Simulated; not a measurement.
Base system: InAs in the zinc blende structure (space group F-43m, No. 216; a = 6.186 Å). Axes: x, y, z lie along the cube axes.

Level of theory: PBE/PAW, scalar-relativistic without spin-orbit coupling.

Base values:

- Shortest interatomic distance: 2.679 Å

Perturbation: tensor shear ε_xy = +0.57 % (engineering shear γ = 0.0114), atoms relaxed at fixed cell.

Problem. Estimate the effect on the energy relative to the base.

Solution. The energy goes up by 0.4 meV/atom.

Problem. What does the calculation give for the valley order after the change?

Solution. The valley order (the lowest conduction-band minima on the path, energy above the VBM, named in the base's zone) amounts to Γ 0.03 eV; L along [1-11] 0.77 eV; L along [11-1] 0.86 eV.

Problem. How does this affect the shortest interatomic distance?

Solution. The shortest interatomic distance shrinks by 0.004 Å to 2.675 Å.

The cells carry an imposed strain or load. Stability against distortions was not tested. All final runs are without spin polarisation.
